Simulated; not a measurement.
Consider Ti vacancy in TiRu (Pm-3m), neutral cell. All values below come from PBE, PAW (plane waves to 420 eV).

36-site cell at the relaxed PBE lattice, a 2×2×3 k-point mesh shifted by half a step, smearing 0.10 eV, spin-restricted, no finite-size correction. No zero-point or tunnelling terms. Forms of the defect that were not tried may lie lower.

Barriers: single points on a 3×3×5 k-point mesh shifted by half a step at the bands' geometries (they differ from the bands' own by up to 0.10 eV, and are uncertain by about as much).

The step: a nearby Ti atom hops onto the vacant site. Atoms about the jump, Cartesian Å from the middle of the jump, before and after:

| atom | x0 | y0 | z0 | x1 | y1 | z1 |
|---|---|---|---|---|---|---|
| Ti1 | 1.47 | 0.00 | 0.00 | -1.47 | 0.00 | 0.00 |
| Ru2 | 0.01 | 1.55 | 1.55 | -0.01 | 1.55 | 1.55 |
| Ru3 | 0.01 | 1.55 | -1.55 | -0.01 | 1.55 | -1.55 |
| Ru4 | 0.01 | -1.55 | 1.55 | -0.01 | -1.55 | 1.55 |
| Ru5 | 0.01 | -1.55 | -1.55 | -0.01 | -1.55 | -1.55 |
| Ti6 | 1.54 | 3.07 | 0.00 | 1.54 | 3.01 | 0.00 |
| Ti7 | -1.54 | 3.01 | 0.00 | -1.53 | 3.07 | 0.00 |
| Ti8 | -1.54 | -3.01 | 0.00 | -1.53 | -3.07 | 0.00 |
| Ti9 | 1.53 | -3.07 | 0.00 | 1.54 | -3.00 | 0.00 |
| Ti10 | -1.54 | 0.00 | 3.08 | -1.52 | 0.00 | 3.08 |
| Ti11 | 1.52 | 0.00 | 3.08 | 1.54 | 0.00 | 3.08 |
| Ru12 | -3.09 | 1.55 | 1.55 | -3.09 | 1.53 | 1.53 |
| Ru13 | 3.09 | 1.53 | 1.53 | 3.09 | 1.55 | 1.55 |
| Ru14 | -3.08 | -1.55 | 1.55 | -3.09 | -1.53 | 1.53 |
| Ru15 | 3.08 | 1.53 | -1.53 | 3.09 | 1.55 | -1.55 |
| Ru16 | -3.09 | 1.55 | -1.55 | -3.09 | 1.53 | -1.53 |
| Ru17 | 3.09 | -1.53 | 1.53 | 3.09 | -1.55 | 1.55 |
| Ru18 | -3.09 | -1.55 | -1.55 | -3.09 | -1.53 | -1.53 |
| Ru19 | 3.08 | -1.53 | -1.53 | 3.09 | -1.55 | -1.55 |

Question: Where do these atoms stand at the saddle point, and how high is it?

Answer: 
| atom | x | y | z |
|---|---|---|---|
| Ti1 | 0.00 | 0.00 | -0.01 |
| Ru2 | 0.01 | 1.67 | 1.64 |
| Ru3 | 0.00 | 1.67 | -1.67 |
| Ru4 | 0.01 | -1.68 | 1.64 |
| Ru5 | 0.00 | -1.68 | -1.67 |
| Ti6 | 1.56 | 3.03 | -0.02 |
| Ti7 | -1.55 | 3.03 | -0.01 |
| Ti8 | -1.55 | -3.03 | -0.01 |
| Ti9 | 1.56 | -3.03 | -0.01 |
| Ti10 | -1.56 | 0.00 | 3.07 |
| Ti11 | 1.56 | 0.00 | 3.07 |
| Ru12 | -3.08 | 1.53 | 1.53 |
| Ru13 | 3.09 | 1.53 | 1.53 |
| Ru14 | -3.08 | -1.54 | 1.53 |
| Ru15 | 3.09 | 1.53 | -1.56 |
| Ru16 | -3.08 | 1.53 | -1.56 |
| Ru17 | 3.09 | -1.54 | 1.53 |
| Ru18 | -3.08 | -1.54 | -1.56 |
| Ru19 | 3.09 | -1.54 | -1.56 |
It lies 2.63 eV above the start and 2.63 eV above the end. The saddle point's order was not checked, and it lies on a symmetry element of the cell, where a band can be held.
